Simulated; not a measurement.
# Response to strain in CsSnI3

Consider CsSnI3 in the cubic perovskite structure (space group Pm-3m, No. 221; a = 6.271 Å). Axes: x, y, z lie along the cube axes.

Strains are applied to the cell and any free atomic positions relax; under biaxial strain the out-of-plane vector relaxes too.

Level of theory: PBE/PAW, no SOC.

Notes on the quantities. energy relative to the base: free energy F.

| biaxial strain, plane normal [111], relaxed out of plane (%) | energy relative to the base (meV/atom) |
|---|---|
| 0 | 0.0 |
| 0.5 | -0.1 |
| 1 | ? |
| 1.5 | 0.8 |
| 2 | 1.7 |
| 2.5 | 2.8 |

Problem. Fit ΔE = Aε² + Bε³ (ε in %) to the rows shown and predict the withheld row.

Solution. Least squares on the printed values gives A = 0.233 and B = 0.088 meV/atom (largest residual 0.2 meV/atom); this predicts 0.3 meV/atom, and the run gives 0.2 meV/atom, in agreement.

No phonon test of stability was made. Many cubic perovskites are stable only at high temperature; tilts and polar distortions were not tested.
